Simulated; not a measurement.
## LiF: pressure series

Start from LiF in the rock salt structure (space group Fm-3m, No. 225; a = 4.068 Å).

Cell and atoms are relaxed at each pressure.

Calculations: PBE (PAW; 420 eV plane waves; scalar-relativistic without spin-orbit coupling).

Candidates:
(a) pressure 2.1 GPa
(b) pressure 15 GPa
(c) pressure 30 GPa
(d) pressure 4.5 GPa
(e) pressure −2 GPa

Base values:

```
Item        Value
--------  -------
Band gap  8.83 eV
```

Task: Order them by band gap, lowest first.

Result: (e) pressure −2 GPa (8.56 eV), (a) pressure 2.1 GPa (9.08 eV), (d) pressure 4.5 GPa (9.35 eV), (b) pressure 15 GPa (10.35 eV), (c) pressure 30 GPa (11.46 eV)

Load acts through the strain it causes; cell and atoms are relaxed under it. Stability against distortions was not tested. Competing high-pressure phases were not computed.
